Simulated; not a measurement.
**Point defect Be interstitial in wurtzite BeO**

These are PBE, PAW (plane waves to 420 eV) values and carry that method's errors. Cell: 96 sites, 3×2×2; final energies on a 2×2×2 shifted mesh. Site at the start: void with 3Be1O nearest. Energies of charged states are corrected for periodic images (point charge plus alignment at distant sites). Both terms vanish without net charge, so the 0.02 eV listed for the neutral state is no image correction but a small leftover. Dielectric constants: PBE linear response of the host. Finite-size and sampling errors can reach tenths of an eV here.  Spin–orbit coupling is left out. Each state is the lowest found from its start.

The name describes the start; the neighbours show where the added atom ended.

| charge | moment (μB) | largest move off a lattice site (Å) | neighbours of the added atom at the end (Å) | image correction with alignment (eV) |
|---|---|---|---|---|
| +2 | not spin-polarised | 0.20 | O 1.58, O 1.58, O 1.58 | 1.41 |
| +1 | 1.0 | 0.22 | O 1.59, O 1.59, O 1.59 | 0.42 |
| 0 | not spin-polarised | 0.32 | O 1.62, O 1.62, O 1.63 | 0.02 |

No other site or start that was run ended lower by more than 0.1 eV.

Transition levels above the valence-band maximum: ε(+2/+1) = 5.07 eV; ε(+1/0) = 5.17 eV. On the lower envelope of the bound states, inside the gap: (+2/+1) at 5.07 eV; (+1/0) at 5.17 eV. The window of +1 between them is narrower than the finite-size and sampling errors, so whether +1 is ever the stable charge isn't settled here.

Flagged in the runs: a host whose relaxation on this sampling wasn't shown to rest, a strain field that reaches the edge of the cell.
